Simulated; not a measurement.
The complex Al vacancy + H interstitial in fcc Al (the Al site; H off centre in the vacancy, 1.45 Å from the emptied site along a cube axis) and its isolated parts, neutral cells.

Computed with PBE, PAW (plane waves to 420 eV). Set-up: 108-site cell; 4×4×4 shifted k-points; the relaxation kept the symmetry of the starting site, so H in the vacancy could not leave its fourfold axis.

```json
[
 {"defect": "Al vacancy", "charge": "0", "E_f, elements as references (eV)": "0.58"},
 {"defect": "H interstitial [void with 4Al nearest]", "charge": "0", "E_f, elements as references (eV)": "0.74"}
]
```

Is the complex bound with H at this site, and by how much?

The complex has E_f = 1.19 eV: 0.58 + 0.74 − (1.19) = 0.13 eV, so it is weakly bound with H at this site. This isn't the binding energy of the most stable complex: H off this axis, towards a tetrahedral void, lies lower and is bound more strongly.
